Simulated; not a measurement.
## 1T (CdI2-type) MgI2

All values below come from dielectric-dependent PBE hybrid (PAW).

Numerical settings: plane-wave cutoff 460 eV, 9×9×4 k mesh (along the axes of the cell as run), Fermi–Dirac smearing 0.01 eV, exact-exchange fraction 0.233 as found, scalar-relativistic PAW data made under PBE.

Cell (measured lattice):

```cif
data_I2Mg
_chemical_formula_sum 'Mg1 I2'
_space_group_name_H-M_alt 'P-3m1'
_space_group_IT_number 164
_space_group_name_Hall '-P 3 2"'
_cell_length_a 4.15370
_cell_length_b 4.15370
_cell_length_c 6.86200
_cell_angle_alpha 90.000
_cell_angle_beta 90.000
_cell_angle_gamma 120.000
loop_
_atom_site_label
_atom_site_type_symbol
_atom_site_symmetry_multiplicity
_atom_site_Wyckoff_symbol
_atom_site_fract_x
_atom_site_fract_y
_atom_site_fract_z
_atom_site_occupancy
Mg1 Mg 1 a 0.00000 0.00000 0.00000 1
I1 I 2 d 0.33333 0.66667 0.24237 1
```

| Quantity | Value |
|---|---|
| band gap | 5.04 eV |
| smallest direct gap on the k points sampled | 5.29 eV |

Note: cell and atoms aren't relaxed at this level (largest force component 0.07 eV/Å, pressure 0.6 GPa).

Spin–orbit coupling is not included; with these elements it can move the gap by several tenths of an eV or more.

The computed numbers hold no vibrational or temperature effects.

Computing time: about 9 core-minutes (a rough figure).
